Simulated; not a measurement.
CH3 on several surfaces, at the site that PBE finds strongest, against CH4(g) − ½ H2(g): adsorption energy (eV) by functional, in the program (plane waves, PAW). All structures are PBE's; the other columns are single points with references at the same level. No spin-orbit coupling, Hubbard U or dispersion. The rows are a random draw from the class, without slabs that broke up and higher cuts of a face. The site named is the one where CH3 started, and relaxation could move it: on Mo (110) it slid 0.76 Å sideways from the bridge and ended close to three Mo atoms.

```json
[
 {"system": "fcc Pt (111), top Pt, 27 Å² an adsorbate", "PBE (eV)": "0.48", "r2SCAN (eV)": "?"},
 {"system": "fcc Pd (111), bridge Pd-Pd, 27 Å² an adsorbate", "PBE (eV)": "0.72", "r2SCAN (eV)": "0.55"},
 {"system": "bcc W (110), bridge W-W, 29 Å² an adsorbate", "PBE (eV)": "-0.01", "r2SCAN (eV)": "-0.18"},
 {"system": "bcc Ta (110), top Ta, 31 Å² an adsorbate", "PBE (eV)": "-0.07", "r2SCAN (eV)": "-0.31"},
 {"system": "hcp Ti (0001), hollow Ti-Ti-Ti, 30 Å² an adsorbate", "PBE (eV)": "-0.28", "r2SCAN (eV)": "-0.56"},
 {"system": "bcc Mo (110), bridge Mo-Mo, 28 Å² an adsorbate", "PBE (eV)": "0.03", "r2SCAN (eV)": "-0.12"},
 {"system": "fcc Cu (100), top Cu, 26 Å² an adsorbate", "PBE (eV)": "1.00", "r2SCAN (eV)": "0.82"}
]
```

Problem. Fit a straight line y = a·x + b by least squares to the 6 complete rows (x: PBE (eV); y: r2SCAN (eV)).

Solution. the means are x̄ = 0.2317 and ȳ = 0.0333; Σ(x − x̄)² = 1.2807 and Σ(x − x̄)(y − ȳ) = 1.3464, so a = 1.051 and b = ȳ − a·x̄ = -0.210. The largest residual is 0.059.

Problem. What does the line predict for the withheld row, fcc Pt (111), top Pt, 27 Å² an adsorbate, and what did the calculation give?

Solution. the line gives 0.29; the calculation gave 0.31, a miss of 0.02, of the size of the fitted rows' scatter and rounding.

The program is a code for electronic structure.
